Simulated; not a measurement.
A computed series for TiB2: pressure series

Start from TiB₂ (space group P6/mmm, No. 191; a = 3.017 Å, c = 3.185 Å).

Cell and atoms are relaxed at each pressure.

The values are results of PBEsol/PAW, spin-orbit coupling left out, not measurements.

```csv
pressure (GPa),volume per atom (Å³/atom)
-2,8.436
0,8.371
0.9,8.343
2.1,?
4.5,8.234
9,8.107
15,7.950
22.5,7.774
30,7.614
```

Question: Fit the third-order Birch–Murnaghan form P(V) = (3B₀/2)[(V₀/V)^(7/3) − (V₀/V)^(5/3)]·[1 + (3/4)(B₀′ − 4)((V₀/V)^(2/3) − 1)] (squares taken in P) to the rows shown and predict the withheld row.

Answer: Least squares on the printed values gives V₀ = 8.371 Å³/atom, B₀ = 263 GPa, B₀′ = 3.9; this predicts 8.306 Å³/atom, and the run gives 8.306 Å³/atom, in agreement.

A case with no gap was solved on a k-mesh chosen for an insulator, which is coarse for it. Load acts through the strain it causes; cell and atoms are relaxed under it. Stability against distortions was not tested. No other phases were tried under pressure. The final runs are not spin-polarised.
